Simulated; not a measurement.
**A computed series for As: response to strain**

The reference is As (space group Cmce, No. 64; a = 3.656 Å, b = 11.127 Å, c = 4.627 Å; layered, stacked along the Cartesian y axis). Axes: x, y, z lie along a, b, c of the conventional cell.

Strains are applied to the cell and any free atomic positions relax; under biaxial strain the out-of-plane vector relaxes too; under stress the whole cell relaxes.

Calculations: r2SCAN+rVV10/PAW, no SOC.

Notes on the quantities. energy relative to the base: free energy F; pressure: mean of the normal stresses, compression positive.

| change | energy relative to the base | band gap | volume per atom | pressure |
|---|---|---|---|---|
| base | 0 meV/atom | zero | 23.53 Å³ | 0.0 GPa |
| biaxial strain +1.24 %, plane normal [001], relaxed out of plane | – | 0.05 eV | 23.81 Å³ | -0.6 GPa |
| isotropic strain −1.24 % | +4.0 meV/atom | zero | 22.67 Å³ | 1.6 GPa |
| isotropic strain +5.14 % | +55 meV/atom | 0.56 eV | 27.35 Å³ | -4.0 GPa |
| tensor shear ε_xz = −2.49 % | +8.6 meV/atom | zero | 23.52 Å³ | 0.2 GPa |
| uniaxial stress, 5 GPa tension along z | +74 meV/atom | zero | 26.73 Å³ | – |

The mesh was chosen for an insulator and is coarse for the gapless case. Beyond what the load breaks, stability against distortions was not tested. Under uniaxial stress, 5 GPa tension along z the cell stretched strongly along z (c from 4.627 to 5.495 Å) but kept the space group Cmce, so this row is far outside the linear range. Gaps under 0.05 eV, about the width of the smearing, are given as zero. This is not the structure that As has at room temperature and ambient pressure. A zero or small gap of As can be the functional's error rather than a property of the material.
